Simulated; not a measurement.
The parent structure is HfO2 in the fluorite structure (space group Fm-3m, No. 225; a = 5.058 Å).

The other end (x = 1) is ZrO$_{2}$ in the fluorite structure (space group Fm-3m, No. 225): 10.98 Å³/atom, gap 3.89 eV; this end may not be an ambient phase.

Calculations: r2SCAN, no spin-orbit coupling.

Before the change:

```
Quantity            Value
---------------  --------
Volume per atom  10.79 Å³
Band gap          4.30 eV
```

The change: a fraction x = 0.75 of the Hf sites is given to Zr, ordered in a cell of 12 atoms (starting symmetry Pm-3m) and relaxed in volume and positions. It stays cubic (Pm-3m), so the oxygen shifts that lead to the tetragonal phase are left out.

Starting cell:

```yaml
crystal:
  lattice:
    - [-5.08163, 0.00000, 0.00000]
    - [0.00000, -5.08163, 0.00000]
    - [0.00000, 0.00000, 5.08163]
  atoms:
    - { symbol: Zr, position: [0.00000, 0.00000, 0.00000] }
    - { symbol: Hf, position: [0.50000, 0.00000, 0.50000] }
    - { symbol: Zr, position: [0.00000, 0.50000, 0.50000] }
    - { symbol: Zr, position: [0.50000, 0.50000, 0.00000] }
    - { symbol: O, position: [0.75000, 0.75000, 0.25000] }
    - { symbol: O, position: [0.25000, 0.75000, 0.75000] }
    - { symbol: O, position: [0.75000, 0.25000, 0.75000] }
    - { symbol: O, position: [0.25000, 0.25000, 0.25000] }
    - { symbol: O, position: [0.25000, 0.25000, 0.75000] }
    - { symbol: O, position: [0.75000, 0.25000, 0.25000] }
    - { symbol: O, position: [0.25000, 0.75000, 0.25000] }
    - { symbol: O, position: [0.75000, 0.75000, 0.75000] }
```

Relaxation hardly changes the volume of this starting cell: the volume per atom ends at 10.94 Å³, 0.15 Å³ above that of the parent.

Problem. Estimate the effect on the gap character.

Solution. The gap character (in this cell's own zone, which can be folded) is direct at Γ. The parent's gap is direct at X, which folds onto Γ in this cell, so the new label alone doesn't show a change of character.

Problem. How does this affect the mean first-shell distances?

Solution. The mean first-shell distances is Hf–O 2.194 Å (end compound 2.190 Å), Zr–O 2.203 Å (end compound 2.204 Å).

Problem. Estimate the effect on the band gap.

Solution. The band gap decreases by 0.42 eV to 3.88 eV.

These are small ordered cells, not random alloys; other orderings at the same x differ. With Hf present, leaving out spin-orbit coupling can change the band edges. Whether these cells are dynamically stable was not tested. This is not the structure that HfO2 has at room temperature and ambient pressure. This is not the structure that ZrO2 has at room temperature and ambient pressure. Labels are those of the standard path for the cell's own space group.
